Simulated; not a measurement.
# CaCl2 (P4₂/mnm, No. 136; start mp-22904; rutile type, the high-temperature phase; at room temperature CaCl2 is orthorhombic, Pnnm): properties by level of theory

```
level (code)         lattice parameter a (Å)  c axis length (Å)
-------------------  -----------------------  -----------------
LDA                             [?]                [?]
PBE                             [?]              4.195
PBEsol                        6.347                [?]
PBE-D3(BJ)                      [?]                [?]
PBE-D4                          [?]                [?]
```

Q: Fill in the missing entries.

A: 
- LDA, lattice parameter a (Å): 6.238
- LDA, c axis length (Å): 4.067
- PBE, lattice parameter a (Å): 6.457
- PBEsol, c axis length (Å): 4.131
- PBE-D3(BJ), lattice parameter a (Å): 6.360
- PBE-D3(BJ), c axis length (Å): 4.158
- PBE-D4, lattice parameter a (Å): 6.366
- PBE-D4, c axis length (Å): 4.163

Caveats: the relaxation could not lower the start's symmetry, so the cell can be a saddle point above a distorted one (LDA, PBE, PBEsol, PBE-D3(BJ), PBE-D4). The program's density-functional and Hartree–Fock values are scalar-relativistic unless marked +SOC, with PAW data made under PBE.

The computed numbers hold no vibrational or temperature effects.

The start named mp-22904 is a Materials Project structure.
